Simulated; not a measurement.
The parent structure is CsPbCl3 in the cubic perovskite structure (space group Pm-3m, No. 221).

```
CELL_PARAMETERS angstrom
      5.73561     0.00000     0.00000
      0.00000     5.73561     0.00000
      0.00000     0.00000     5.73561
ATOMIC_POSITIONS crystal
  Cs 0.00000 0.00000 0.00000
  Pb 0.50000 0.50000 0.50000
  Cl 0.50000 0.00000 0.50000
  Cl 0.00000 0.50000 0.50000
  Cl 0.50000 0.50000 0.00000
```

Cartesian axes are those of the cell as printed.

Level of theory: PBE (PAW, no spin-orbit coupling).

It is then changed as follows: biaxial strain −2.40 %, plane normal [001], relaxed out of plane (Cartesian); in-plane vectors clamped, the third vector and the atoms free.

Predict the new electron mass.

The electron mass amounts to 0.12 mₑ out of plane, 0.85 mₑ in plane (at R).

Predict the new energy relative to the base.

The energy increases by 8.1 meV/atom.

With Pb present, leaving out spin-orbit coupling can change the band edges. The levels and masses belong to the bands next to the band gap. Masses are band curvatures over ±0.01 Å⁻¹ around the edge. Stability against distortions was not tested. Many cubic perovskites are stable only at high temperature; tilts and polar distortions were not tested. This is not the structure that CsPbCl3 has at room temperature and ambient pressure.
